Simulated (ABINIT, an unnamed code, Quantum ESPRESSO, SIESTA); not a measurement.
# ZrN (Fm-3m, 2 atoms in the cell) computed with different codes at matched settings

Self-consistent single point.

```yaml
crystal:
  lattice:
    - [0.00000, 2.29427, 2.29427]
    - [2.29427, 0.00000, 2.29427]
    - [2.29427, 2.29427, 0.00000]
  atoms:
    - { symbol: Zr, position: [0.50000, 0.50000, 0.50000] }
    - { symbol: N, position: [0.00000, 0.00000, 0.00000] }
```

Shared settings, as the unnamed code writes them: kpoints.mp_grid.grid = 10 10 10; scf.occupations.method = fermi_dirac; scf.occupations.width = 0.136 eV. Potentials and cutoffs stand in the table.

```csv
code,model,pressure (GPa),cutoff
ABINIT,"LDA (PW92)+U, PAW (JTH v2.0 LDA PAW)",-2.19,52 Ry
Quantum ESPRESSO,"LDA (PZ)+U, PSlibrary PAW (LDA, semicore) pseudopotentials",-10.83,55 Ry
unnamed code,"LDA (PW92)+U, PAW files made with PBE",-4.60,default
SIESTA,"LDA PW92+U, numerical atomic orbitals DZP, PseudoDojo LDA standard norm-conserving potentials (rewritten from UPF to PSML)",8.40,grid 350 Ry
```

Hubbard term: U = 5 eV on Zr 4d, with orthogonalised atomic projectors in the unnamed code and plain atomic ones in Quantum ESPRESSO.

On the unnamed code's run: spin polarisation is off. The U value is a test value, and with U on an open shell several self-consistent states can exist.

The spread over the programs that give each value: pressure within 19.23 GPa.

SIESTA uses small atom-centred bases, whose incompleteness enters pressures, forces and empty levels differently from a plane-wave cutoff. The unnamed code's pressure is given at a fixed set of plane waves, as the other plane-wave codes print theirs; with its correction for the finite basis it is -4.31 GPa (the shift of 0.29 GPa shows how far the cutoff is from converged). The same LDA comes in different parametrisations, which differ slightly. The same U acts on different projectors in each program, which moves gaps, moments and pressures.

The starting cell comes from a database of computed structures (which also holds hypothetical and non-ambient phases and stackings), without a prior relaxation at this level.

Left out of this page: GPAW, Elk and FLEUR (not drawn, or without a comparable value).

Keys are those of the unnamed code.
